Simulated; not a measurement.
PbI2 (P6₃mc, No. 186) was calculated with PBE-D3(BJ) (plane waves, PAW).

Settings: plane-wave cutoff 500 eV, scalar-relativistic PAW data made under PBE.

Computed at the level's own relaxed cell.

**Question.** Give the computed volume per atom, equilibrium lattice constant a and c axis length.

**Answer.** 
- volume per atom = 41.98 Å³/atom
- equilibrium lattice constant a = 4.554 Å
- c axis length = 14.021 Å

Spin–orbit coupling is not included; it can shift volumes and moduli of such heavy elements.

Computing time: about 6 core-minutes (a rough figure).

The program is a first-principles code.
